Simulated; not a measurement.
```xyz
16
Lattice="6.8762 0.0000 0.0000 0.0000 5.9008 0.0000 0.0000 0.0000 5.5507" Properties=species:S:1:pos:R:3 pbc="T T T"
Sn     0.1103     1.8937    -0.0288
Zn     3.3348     2.0244     0.0372
Zn     1.8224     4.9748     0.0372
Sn     5.0469     4.8441    -0.0288
Zn     1.8224     0.9260     2.8126
Sn     5.0469     1.0567     2.7466
Zn     3.3348     3.8764     2.8126
Sn     0.1103     4.0071     2.7466
N     -0.0214     1.9867     2.0957
N      3.3886     1.9886     2.0700
N      1.7686     4.9390     2.0700
N      5.1786     4.9371     2.0957
N      1.7686     0.9618     4.8453
N      5.1786     0.9638     4.8711
N      3.3886     3.9122     4.8453
N     -0.0214     3.9142     4.8711
```

All values below come from PBE (plane waves to 420 eV, PAW). No spin–orbit coupling. Its k-point mesh 3×4×4, Fermi–Dirac width 0.01 eV.

**Question.** Give the composition and order of this alloy cell, and its volume, bond lengths and gap.

**Answer.** A 16-atom cell of (Zn,Sn)N started in the wurtzite structure, site fractions Zn 0.500, Sn 0.500, short-range order 0.00 in the first shell of the mixed sites (0 is random, a negative value favours unlike neighbours), space group Pca2_1 at the end, an ordered arrangement that its symmetry holds. It is a hypothetical one: half of the N atoms bond to three Sn and one Zn, the other half to one Sn and three Zn, unlike the known ordered ZnSnN2, where each N has two of both. The gap below belongs to this arrangement alone.
| Property | Result |
|---|---|
| volume per atom | 14.08 Å³ |
| N–Sn bonds | 2.103 Å on average, from 2.019 to 2.135 (16) |
| N–Zn bonds | 2.085 Å on average, from 2.029 to 2.245 (16) |
| PBE gap over the mesh and listed points off it | closed or nearly so |
